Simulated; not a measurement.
The parent structure is TlBr in the CsCl type structure (space group Pm-3m, No. 221; a = 4.053 Å). Axes: x, y, z lie along the cube axes.

Calculations: Kohn–Sham DFT with the PBE functional, run with PAW and 420 eV plane waves, spin-orbit coupling left out.

Now apply this change: every lattice vector is stretched by 1.00 %; the atoms relax in the strained cell.

### Question
Predict the stress tensor and what it implies for the stiffness.

### Answer
Stress of the strained cell less that of the base (GPa, compression positive):
```
  -0.54    0.00    0.00
   0.00   -0.54    0.00
   0.00    0.00   -0.54
```

Then B = −ΔP/(ΔV/V₀) with ΔV/V₀ = 0.0303 gives secant stiffness values (nonlinear terms included at this strain): B ≈ 18 GPa.

Whether these cells are dynamically stable was not tested.
